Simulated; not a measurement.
We consider Si₂N₂O (Cmc2₁, No. 36), described by PBE-D4 (PAW).

Numerical settings: plane-wave cutoff 500 eV, scalar-relativistic PAW data made under PBE.

Computed at the level's own relaxed cell.

### Question
What does this level give for the volume per atom?

### Answer

* **volume per atom**: 11.87 Å³/atom

Computed values are for the static lattice.
